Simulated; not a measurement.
Start from KI in the rock salt structure (space group Fm-3m, No. 225; a = 7.182 Å). Axes: x, y, z lie along the cube axes.

Perturbation: a pure shear with ε_xy = ε_yx = 0.0200, atoms relaxed at fixed cell.

Computed with PBE (PAW; 420 eV plane waves; spin-orbit coupling left out).

Problem. Give the band edges at the high-symmetry points of the new zone, measured from its valence-band maximum.

Solution. 
```csv
point,valence edge (eV),conduction edge (eV)
Γ,0.00,3.80
X,-0.32,4.95
F₂,-0.46,5.60
Σ₀,-0.46,5.60
Y₀,-0.33,5.55
U₀,-0.33,5.55
R,-0.35,5.40
W,-0.59,6.37
S,-0.29,5.44
T,-0.39,4.96
```

The gap is 3.80 eV, direct at Γ.

With I present, leaving out spin-orbit coupling can change the band edges. The cells carry an imposed strain or load. No phonon test of stability was made. k-point labels follow each cell's own Brillouin zone.
